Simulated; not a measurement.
# NaCl: pressure series

Consider NaCl in the rock salt structure (space group Fm-3m, No. 225).

```
CELL_PARAMETERS angstrom
      0.00000     2.80075     2.80075
      2.80075     0.00000     2.80075
      2.80075     2.80075     0.00000
ATOMIC_POSITIONS crystal
  Cl 0.00000 0.00000 0.00000
  Na 0.50000 0.50000 0.50000
```

Cell and atoms are relaxed at each pressure.

Level of theory: PBEsol (plane waves to 420 eV, PAW, no SOC).

Computed cases, in order: pressure −2 GPa; pressure −1 GPa; 0 GPa (base); pressure 3 GPa; pressure 7 GPa; pressure 15 GPa; pressure 30 GPa; pressure 50 GPa; pressure 75 GPa; pressure 100 GPa.

Between which two neighbouring cases does the gap turn between direct and indirect?

Between pressure 15 GPa (6.40 eV, direct at Γ) and pressure 30 GPa (6.86 eV, indirect, Γ → X). The whole series: pressure −2 GPa: 4.67 eV, direct at Γ; pressure −1 GPa: 4.86 eV, direct at Γ; 0 GPa (base): 5.01 eV, direct at Γ; pressure 3 GPa: 5.39 eV, direct at Γ; pressure 7 GPa: 5.78 eV, direct at Γ; pressure 15 GPa: 6.40 eV, direct at Γ; pressure 30 GPa: 6.86 eV, indirect, Γ → X; pressure 50 GPa: 6.37 eV, indirect, Γ → X; pressure 75 GPa: 5.84 eV, indirect, Γ → X; pressure 100 GPa: 5.37 eV, indirect, Γ → X.

Load acts through the strain it causes; cell and atoms are relaxed under it. No phonon test of stability was made. The rock salt structure is kept throughout, while real NaCl changes to the CsCl structure at high pressure, so the cases at the top of the range are hypothetical. Competing high-pressure phases were not computed.

The program is a first-principles code.
